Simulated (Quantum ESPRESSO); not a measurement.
# Quantum ESPRESSO run on CaSi (Cmcm, 4 atoms in the cell): self-consistent single point

Computed with PBEsol, GBRV 1.5 ultrasoft (PBESOL) pseudopotentials (plane waves; Quantum ESPRESSO).

This input was run:

```fortran
&CONTROL
   calculation = 'scf'
   outdir = './work'
   pseudo_dir = './'
   tprnfor = .true.
   tstress = .true.
/
&SYSTEM
   ibrav = 0
   nat = 4
   ntyp = 2
   ecutwfc = 40
   ecutrho = 200
   occupations = 'smearing'
   smearing = 'marzari-vanderbilt'
   degauss = 0.0073499
/
&ELECTRONS
   conv_thr = 1e-8
/
ATOMIC_SPECIES
Si    28.0850  si_pbesol_v1.uspp.F.UPF
Ca    40.0780  ca_pbesol_v1.uspp.F.UPF
CELL_PARAMETERS {angstrom}
   2.34594900    -5.51732400     0.00000000
   2.34594900     5.51732400     0.00000000
   0.00000000     0.00000000     3.99680200
ATOMIC_POSITIONS {angstrom}
Si    2.34594900   -4.74489864    0.99920050
Si    2.34594900    4.74489864    2.99760150
Ca    2.34594900   -1.54485072    0.99920050
Ca    2.34594900    1.54485072    2.99760150
K_POINTS {automatic}
8 8 8  0 0 0
```

Log, with long lists cut:

```
     Message from routine setup:
     using ibrav=0 with symmetry is DISCOURAGED, use correct ibrav instead
     G-vector sticks info
     --------------------
     sticks:   dense  smooth     PW     G-vecs:    dense   smooth      PW
     Sum        1465    1169    373                33329    23859    4305

     bravais-lattice index     =            0
     lattice parameter (alat)  =      11.3296  a.u.
     unit-cell volume          =     698.2104 (a.u.)^3
     number of atoms/cell      =            4
     number of atomic types    =            2
     number of electrons       =        28.00
     number of Kohn-Sham states=           18
     kinetic-energy cutoff     =      40.0000  Ry
     charge density cutoff     =     200.0000  Ry
     scf convergence threshold =      1.0E-08
     mixing beta               =       0.7000
     number of iterations used =            8  plain     mixing
     Exchange-correlation= SLA  PW   PSX  PSC
                           (   1   4  10   8   0   0   0)

     crystal axes: (cart. coord. in units of alat)
               a(1) = (   0.391294  -0.920266   0.000000 )
               a(2) = (   0.391294   0.920266   0.000000 )
               a(3) = (   0.000000   0.000000   0.666649 )

     reciprocal axes: (cart. coord. in units 2 pi/alat)
               b(1) = (  1.277811 -0.543321  0.000000 )
               b(2) = (  1.277811  0.543321 -0.000000 )
               b(3) = ( -0.000000  0.000000  1.500039 )

     ./si_pbesol_v1.uspp.F.UPF
     Pseudo is Ultrasoft + core correction, Zval =  4.0
     Using radial grid of  899 points,  6 beta functions with:
     Q(r) pseudized with  8 coefficients,  rinner =    0.900   0.900   0.900
                                                       0.900   0.900

     ./ca_pbesol_v1.uspp.F.UPF
     Pseudo is Ultrasoft + core correction, Zval = 10.0
     Using radial grid of  845 points,  6 beta functions with:
     Q(r) pseudized with  8 coefficients,  rinner =    1.500   1.500   1.500
                                                       1.500   1.500

     atomic species   valence    mass     pseudopotential
     Si                4.00    28.08500     Si( 1.00)
     Ca               10.00    40.07800     Ca( 1.00)

      8 Sym. Ops., with inversion, found ( 4 have fractional translation)

   Cartesian axes

     site n.     atom                  positions (alat units)
         1        Si     tau(   1) = (   0.3912941  -0.7914285   0.1666623  )
         2        Si     tau(   2) = (   0.3912941   0.7914285   0.4999869  )
         3        Ca     tau(   3) = (   0.3912941  -0.2576744   0.1666623  )
         4        Ca     tau(   4) = (   0.3912941   0.2576744   0.4999869  )

     number of k points=   105  Marzari-Vanderbilt smearing, width (Ry)=  0.0073

     Number of k-points >= 100: set verbosity='high' to print them.

     Dense  grid:    33329 G-vectors     FFT dimensions: (  54,  54,  36)

     Smooth grid:    23859 G-vectors     FFT dimensions: (  45,  45,  32)

     Initial potential from superposition of free atoms

     starting charge      27.9884, renormalised to      28.0000

     Self-consistent Calculation

     iteration #  1     ecut=    40.00 Ry     beta= 0.70
     Davidson diagonalization with overlap
     ethr =  1.00E-02,  avg # of iterations =  2.4

     Threshold (ethr) on eigenvalues was too large:
     Diagonalizing with lowered threshold

     Davidson diagonalization with overlap
     ethr =  2.79E-04,  avg # of iterations =  3.3

     total energy              =    -168.94145920 Ry
     estimated scf accuracy    <       0.08004047 Ry

     iteration #  2     ecut=    40.00 Ry     beta= 0.70
     Davidson diagonalization with overlap
     ethr =  2.86E-04,  avg # of iterations =  2.8

     total energy              =    -168.95123943 Ry
     estimated scf accuracy    <       0.05858750 Ry

     iteration #  3     ecut=    40.00 Ry     beta= 0.70
     Davidson diagonalization with overlap
     ethr =  2.09E-04,  avg # of iterations =  2.2

     total energy              =    -168.96473102 Ry
     estimated scf accuracy    <       0.00161530 Ry

   [... 4 blocks of this kind left out ...]

     iteration #  8     ecut=    40.00 Ry     beta= 0.70
     Davidson diagonalization with overlap
     ethr =  1.60E-10,  avg # of iterations =  6.6

     total energy              =    -168.96512638 Ry
     estimated scf accuracy    <       0.00000007 Ry

     iteration #  9     ecut=    40.00 Ry     beta= 0.70
     Davidson diagonalization with overlap
     ethr =  1.60E-10,  avg # of iterations =  3.0

     End of self-consistent calculation

     Number of k-points >= 100: set verbosity='high' to print the bands.

     the Fermi energy is     6.8008 ev

!    total energy              =    -168.96512640 Ry
     estimated scf accuracy    <          3.6E-10 Ry
     smearing contrib. (-TS)   =      -0.00000071 Ry
     internal energy E=F+TS    =    -168.96512569 Ry

     The total energy is F=E-TS. E is the sum of the following terms:
     one-electron contribution =     -63.88658893 Ry
     hartree contribution      =      38.24534168 Ry
     xc contribution           =     -31.90506427 Ry
     ewald contribution        =    -111.41881417 Ry

     convergence has been achieved in   9 iterations

     Forces acting on atoms (cartesian axes, Ry/au):

     atom    1 type  1   force =    -0.00000000   -0.01172622    0.00000000
     atom    2 type  1   force =    -0.00000000    0.01172622    0.00000000
     atom    3 type  2   force =    -0.00000000    0.00623121    0.00000000
     atom    4 type  2   force =     0.00000000   -0.00623121    0.00000000

     Total force =     0.018779     Total SCF correction =     0.000037

          total   stress  (Ry/bohr**3)                   (kbar)     P=      -54.66
  -0.00037399   0.00000000   0.00000000          -55.02        0.00        0.00
  -0.00000000  -0.00035475   0.00000000           -0.00      -52.19        0.00
   0.00000000   0.00000000  -0.00038588            0.00        0.00      -56.77

   JOB DONE.
```

The run converged in 9 iterations.

The starting cell comes from a database of published, mostly measured structures (it also holds non-ambient and calculated ones), without a prior relaxation at this level. Its lattice was rescaled by a random factor within 2.5 % of one. With a pressure of about -5 GPa the cell is away from its equilibrium volume at this level.

Cost on one core of a shared machine: roughly 2 min.
